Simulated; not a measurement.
Starting geometry of a relaxation of a model of amorphous carbon (C$_{80}$), as a relaxation without the moments of this run left it. It is a model cell: composition and starting density were chosen by hand, and all elements were melted together.

```xyz
80
Lattice="8.8273 0.0000 0.0000 0.0000 8.8273 0.0000 0.0000 0.0000 8.8273" Properties=species:S:1:pos:R:3 pbc="T T T"
C      4.4159     0.8239     3.5736
C      8.6375     1.5287     2.3519
C      4.8538     4.9104     5.3691
C      1.7243     3.5693     3.7887
C      8.4947     5.5809     8.6459
C      4.7076     8.3751     3.0748
C      8.3489     8.2231     0.9656
C      4.7997     3.5110     6.0501
C      5.5423     5.9233     1.1636
C      1.8917     7.4687     3.1536
C      0.2712     1.2214     5.6124
C      2.7825     6.3048     6.2818
C      8.2034     4.3062     0.3567
C      1.9098     2.8442     2.5738
C      5.4464     1.8516     1.5467
C      7.7235     6.7967     4.5184
C      6.4356     2.9613     1.4794
C      1.7719     4.0078     0.3144
C      0.8727     6.2647     0.2223
C      8.6291     4.6831     5.0014
C      8.7240     0.3042     4.5938
C      8.3393     7.8795     5.0664
C      2.0306     5.4174     0.4213
C      2.3214     2.7685     8.4676
C      3.9229     5.9053     3.2018
C      4.3742     6.2484     6.1730
C      6.4550     8.3988     7.3108
C      6.3406     0.6312     1.6933
C      8.3207     2.9511     3.0078
C      1.5148     8.7534     2.7884
C      1.5009     2.2709     7.4019
C      4.4429     1.1204     4.9347
C      4.3100     5.6426     1.7208
C      0.2051     3.4413     4.2398
C      6.2574     7.0725     1.5487
C      6.2105     4.7915     4.5898
C      5.2568     1.7757     7.7333
C      0.7357     4.7129     6.1483
C      6.8926     3.6685     0.3947
C      7.4743     5.4980     4.7264
C      3.3553     5.9250     0.6876
C      8.6128     7.6777     6.4727
C      5.6898     8.2834     2.0531
C      7.7725     0.5975     1.5176
C      4.5321     7.2331     3.9153
C      0.4694     3.5970     0.7701
C      6.9730     3.2743     2.7480
C      5.8968     5.6110     8.4246
C      6.0084     4.0970     8.1607
C      5.3570     3.1737     7.3137
C      3.8764     6.9021     8.5373
C      3.3631     2.1868     0.4555
C      0.8306     7.6996     0.5777
C      4.3473     2.0142     2.6877
C      2.9705     1.9311     1.9089
C      4.6078     3.2466     3.7165
C      4.5213     2.5611     5.0885
C      2.0993     8.4566     0.5315
C      1.0801     8.2736     6.8765
C      7.4084     7.4723     7.3133
C      7.3591     7.2452     0.7641
C      0.8261     3.2673     6.5345
C      6.0508     3.7611     3.6834
C      3.9205     4.6337     4.1365
C      2.5247     4.4245     4.5931
C      2.3177     0.4603     1.6677
C      2.0520     5.2576     5.7012
C      4.6345     7.4854     5.2921
C      0.4505     0.6178     3.2998
C      2.5500     6.4361     3.1348
C      0.5612     2.6962     1.8986
C      0.2946     2.5805     5.4469
C      4.8132     6.3437     7.6605
C      4.7456     0.0369     5.8056
C      2.2715     7.4769     7.0467
C      5.5011     0.4574     6.9939
C      1.0337     0.8952     6.8096
C      2.9388     7.9022     8.2257
C      4.6521     1.7933     0.2355
C      7.3082     6.3994     8.3640
```

Method: PBE-D3(BJ), scalar-relativistic without spin-orbit coupling (plane waves to 420 eV, PAW). Sampling: one k-point at (1/4, 1/4, 1/4); Fermi-Dirac width 0.01 eV; collinear spin, started from moments on atoms (at the end a net moment of 0.0 μB, with unpaired spins of both signs, a broken-symmetry state; no other order was tried). The cell may change its volume, not its shape.

Cut-offs for bonds: C-C 1.78 Å.

**Question.** What does the relaxation do?

**Answer.** The energy falls by 0 meV/atom in 5 steps, and the largest force component goes from 0.53 to 0.030 eV/Å. The calculation finished and met its thresholds. The volume changes by +0.0 %, to 688.0 Å³ (the energy change holds a step of up to some meV/atom where a fresh plane-wave basis is taken at the new cell). Stress components of up to 9.7 GPa stay. Mean coordination at one set of cut-offs (metal atoms count anions alone where O, N, F or Cl are present): C 3.12 to 3.12.

**Question.** Which 6 atoms move most, and how (Å, apart from the cell's own change and a common shift)?

**Answer.** 
| atom | dx | dy | dz |
|---|---|---|---|
| C27 | 0.02 | 0.00 | -0.01 |
| C37 | 0.02 | 0.00 | 0.01 |
| C50 | 0.02 | 0.02 | 0.00 |
| C76 | 0.02 | 0.00 | 0.00 |
| C42 | 0.01 | -0.01 | -0.01 |
| C60 | 0.01 | -0.01 | -0.01 |
